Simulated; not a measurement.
A short convergence ladder for CdSe (P6_3mc, 4 atoms in the cell)

```xyz
4
Lattice="2.1435 -3.7127 0.0000 2.1435 3.7127 0.0000 0.0000 0.0000 6.9890" Properties=species:S:1:pos:R:3 pbc="T T T"
Cd     2.1435    -1.2376     3.4945
Cd     2.1435     1.2376     0.0000
Se     2.1435    -1.2376     6.1223
Se     2.1435     1.2376     2.6279
```

Base method: PBEsol, default PAW files made with PBE (plane waves).

Base settings: basis.ecutwfc = 420 eV; kpoints.mp_grid.grid = 7 7 4; hamiltonian.xc = pbesol; hamiltonian.pseudopotentials = {kind: paw} (the program's default PAW files); scf.occupations.method = fermi_dirac; scf.occupations.width = 0.05 eV.

**The force threshold of a relaxation**

On CdSe (P3m1, 4 atoms in the cell): one atom moved by 0.15 angstrom.

In this ladder: relax = atoms.

The mesh stays at the base's, so the ladder's end is converged at best in this setting alone.

Only quantities that move along the ladder and can be compared are tabulated.

```tsv
relax.f_tol	largest force left (eV/Å)	relaxation steps
0.2 eV/Å	0.0126	3
0.05 eV/Å	0.0126	4
0.02 eV/Å	0.0124	4
0.001 eV/Å	0.0007	5
```

Coarsest relax.f_tol in this ladder that leaves a largest force under 0.01 eV/Å: 0.001 eV/Å. A relaxation stops once its forces are below the threshold, so the force left can be well under a loose threshold.

On the base run: the starting cell has typed, rounded lattice constants, without a prior relaxation at this level. Its lattice was rescaled by up to half a per cent.

Keys are those of the program.
